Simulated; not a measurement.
Subject: the formation energy of InP (Imm2) from the elements. Reaction: P (black phosphorus) + In (I4/mmm) → InP (Imm2). The sign is products less reactants. The value is per atom of the solid.

InP (Imm2), 4 atoms in the cell, strained: lattice held at the given values, k-point mesh 5×7×7 on the run's own vectors.
```
CELL_PARAMETERS angstrom
      5.65000     0.00000     0.00000
      0.00000     3.99515     0.00000
      0.00000     0.00000     4.31087
ATOMIC_POSITIONS crystal
  In 0.99215 0.00000 0.00000
  P  0.25785 0.50000 0.00000
  In 0.49215 0.50000 0.50000
  P  0.75785 0.00000 0.50000
```

P (black phosphorus, Cmce), 4 atoms in the cell, k-point mesh 10×8×10 on the run's own vectors. Conventional cell: a = 3.323 Å, b = 10.194 Å, c = 4.161 Å, α = β = γ = 90.00°.

In (I4/mmm), 1 atom in the cell, k-point mesh 24×24×24 on the run's own vectors. Conventional cell: a = b = 3.3743 Å, c = 4.5822 Å, α = β = γ = 90.00°.

Computed with an electronic-structure code (plane waves, PAW), the program's default PAW set, cutoff 420 eV, 500 eV for r2SCAN. The structures are at rest with PBE+D3(BJ), within the held lattices; other levels are single points on them. HSE06 runs on coarser k-point meshes, mended by the PBE difference between the two meshes. Some cells are metallic or hold partly filled levels, where a hybrid on a coarse mesh is less sure. Neutral cells; Fermi-Dirac smearing of at most 0.10 eV in the solids, energies taken to zero width. The lattices are those relaxed with PBE+D3(BJ) or held as stated, so at other levels the solids can be strained, which adds to the spread. A dispersion term (D3(BJ), or D4 for r2SCAN) was computed beside these levels and is taken off wherever the name lacks it. Static lattices, no vibrational contributions. The runs are scalar-relativistic, without spin-orbit coupling.

Q: Give the value at the level PBE.

A: -0.21 eV/atom, for P (black phosphorus) + In (I4/mmm) → InP (Imm2).

Q: List the value at the remaining levels and say how far they part.

A: 
| Level | value (eV/atom) | less PBE |
|---|---|---|
| PBE+D3(BJ) | -0.16 | 0.05 |
| r2SCAN | -0.36 | -0.15 |
| HSE06 | -0.32 | -0.11 |

The levels span 0.20 eV/atom, from r2SCAN (-0.36) to PBE+D3(BJ) (-0.16).

The program is a first-principles code.
